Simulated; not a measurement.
Start of a relaxation of (ZnSe)14/(ZnTe)4 zinc blende (111) superlattice on InP:

```yaml
crystal:
  lattice:
    - [4.21436, 0.00000, 0.00000]
    - [-2.10718, 3.64974, 0.00000]
    - [0.00000, 0.00000, 59.77885]
  atoms:
    - { symbol: Zn, position: [0.00000, 0.00000, 0.00000] }
    - { symbol: Se, position: [0.00000, 0.00000, 0.04046] }
    - { symbol: Zn, position: [0.33333, 0.66667, 0.05395] }
    - { symbol: Se, position: [0.33333, 0.66667, 0.09441] }
    - { symbol: Zn, position: [0.66667, 0.33333, 0.10790] }
    - { symbol: Se, position: [0.66667, 0.33333, 0.14836] }
    - { symbol: Zn, position: [0.00000, 0.00000, 0.16185] }
    - { symbol: Se, position: [0.00000, 0.00000, 0.20231] }
    - { symbol: Zn, position: [0.33333, 0.66667, 0.21580] }
    - { symbol: Se, position: [0.33333, 0.66667, 0.25626] }
    - { symbol: Zn, position: [0.66667, 0.33333, 0.26975] }
    - { symbol: Se, position: [0.66667, 0.33333, 0.31021] }
    - { symbol: Zn, position: [0.00000, 0.00000, 0.32370] }
    - { symbol: Se, position: [0.00000, 0.00000, 0.36416] }
    - { symbol: Zn, position: [0.33333, 0.66667, 0.37765] }
    - { symbol: Se, position: [0.33333, 0.66667, 0.41811] }
    - { symbol: Zn, position: [0.66667, 0.33333, 0.43160] }
    - { symbol: Se, position: [0.66667, 0.33333, 0.47206] }
    - { symbol: Zn, position: [0.00000, 0.00000, 0.48555] }
    - { symbol: Se, position: [0.00000, 0.00000, 0.52601] }
    - { symbol: Zn, position: [0.33333, 0.66667, 0.53950] }
    - { symbol: Se, position: [0.33333, 0.66667, 0.57996] }
    - { symbol: Zn, position: [0.66667, 0.33333, 0.59345] }
    - { symbol: Se, position: [0.66667, 0.33333, 0.63391] }
    - { symbol: Zn, position: [0.00000, 0.00000, 0.64740] }
    - { symbol: Se, position: [0.00000, 0.00000, 0.68786] }
    - { symbol: Zn, position: [0.33333, 0.66667, 0.70135] }
    - { symbol: Se, position: [0.33333, 0.66667, 0.74181] }
    - { symbol: Zn, position: [0.66667, 0.33333, 0.75530] }
    - { symbol: Te, position: [0.66667, 0.33333, 0.80118] }
    - { symbol: Zn, position: [0.00000, 0.00000, 0.81648] }
    - { symbol: Te, position: [0.00000, 0.00000, 0.86236] }
    - { symbol: Zn, position: [0.33333, 0.66667, 0.87765] }
    - { symbol: Te, position: [0.33333, 0.66667, 0.92353] }
    - { symbol: Zn, position: [0.66667, 0.33333, 0.93883] }
    - { symbol: Te, position: [0.66667, 0.33333, 0.98471] }
```

These are PBE (plane waves to 420 eV, PAW) values and carry that method's errors. No spin–orbit coupling. Its k-point mesh 9×9×1, Fermi–Dirac width 0.01 eV.

Held fixed: cell quantities a, b, angles; free forces relaxed under 0.02 eV/Å.

Problem. What does it relax into, and how much energy is released?

Solution. The energy falls by 0.254 eV, and the end has space group P3m1, which the start had and the run cannot lower.

```yaml
crystal:
  lattice:
    - [4.21436, 0.00000, 0.00000]
    - [-2.10718, 3.64974, 0.00000]
    - [0.00000, 0.00000, 59.87375]
  atoms:
    - { symbol: Zn, position: [0.00000, 0.00000, 0.99909] }
    - { symbol: Se, position: [0.00000, 0.00000, 0.04045] }
    - { symbol: Zn, position: [0.33333, 0.66667, 0.05301] }
    - { symbol: Se, position: [0.33333, 0.66667, 0.09453] }
    - { symbol: Zn, position: [0.66667, 0.33333, 0.10710] }
    - { symbol: Se, position: [0.66667, 0.33333, 0.14860] }
    - { symbol: Zn, position: [0.00000, 0.00000, 0.16116] }
    - { symbol: Se, position: [0.00000, 0.00000, 0.20266] }
    - { symbol: Zn, position: [0.33333, 0.66667, 0.21523] }
    - { symbol: Se, position: [0.33333, 0.66667, 0.25672] }
    - { symbol: Zn, position: [0.66667, 0.33333, 0.26929] }
    - { symbol: Se, position: [0.66667, 0.33333, 0.31078] }
    - { symbol: Zn, position: [0.00000, 0.00000, 0.32335] }
    - { symbol: Se, position: [0.00000, 0.00000, 0.36484] }
    - { symbol: Zn, position: [0.33333, 0.66667, 0.37740] }
    - { symbol: Se, position: [0.33333, 0.66667, 0.41890] }
    - { symbol: Zn, position: [0.66667, 0.33333, 0.43146] }
    - { symbol: Se, position: [0.66667, 0.33333, 0.47296] }
    - { symbol: Zn, position: [0.00000, 0.00000, 0.48552] }
    - { symbol: Se, position: [0.00000, 0.00000, 0.52701] }
    - { symbol: Zn, position: [0.33333, 0.66667, 0.53957] }
    - { symbol: Se, position: [0.33333, 0.66667, 0.58106] }
    - { symbol: Zn, position: [0.66667, 0.33333, 0.59362] }
    - { symbol: Se, position: [0.66667, 0.33333, 0.63511] }
    - { symbol: Zn, position: [0.00000, 0.00000, 0.64766] }
    - { symbol: Se, position: [0.00000, 0.00000, 0.68915] }
    - { symbol: Zn, position: [0.33333, 0.66667, 0.70168] }
    - { symbol: Se, position: [0.33333, 0.66667, 0.74321] }
    - { symbol: Zn, position: [0.66667, 0.33333, 0.75582] }
    - { symbol: Te, position: [0.66667, 0.33333, 0.80037] }
    - { symbol: Zn, position: [0.00000, 0.00000, 0.81677] }
    - { symbol: Te, position: [0.00000, 0.00000, 0.86109] }
    - { symbol: Zn, position: [0.33333, 0.66667, 0.87753] }
    - { symbol: Te, position: [0.33333, 0.66667, 0.92185] }
    - { symbol: Zn, position: [0.66667, 0.33333, 0.93830] }
    - { symbol: Te, position: [0.66667, 0.33333, 0.98262] }
```
